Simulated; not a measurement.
```xyz
8
Lattice="1.5208 0.8780 10.3977 -1.5208 0.8780 10.3977 0.0000 -1.7560 10.3977" Properties=species:S:1:pos:R:3 pbc="T T T"
O      0.0000     0.0000     3.5604
O      0.0000     0.0000    11.5852
O      0.0000     0.0000    19.6077
O      0.0000     0.0000    27.6326
Fe     0.0000     0.0000    23.1870
Fe     0.0000     0.0000     0.0000
Fe     0.0000     0.0000     8.0059
Cd     0.0000     0.0000    15.5965
```

Spin-polarised, with starting moments of sign O+ O+ O+ O+ Fe+ Fe+ Fe+ Cd0.

Computed with DFT with PBEsol, PAW potentials and a 420 eV plane-wave cutoff, no spin-orbit coupling. Γ-centred 13×13×13 mesh, Fermi–Dirac width 0.05 eV.

Q: Predict the largest site moment.

A: 3.4 μB.

Q: What is the computed band gap?

A: Zero.

The k-mesh was thinned below the usual density for a cell of low symmetry. These are small ordered cells, not random alloys; other orderings at the same x differ. Relaxations can't break the symmetry they start with, and stability was not tested. No Hubbard U is applied, and the spin state is the run's own (CdFe3O4 ferromagnetic); such oxides and halides can in reality be antiferromagnetic insulators.
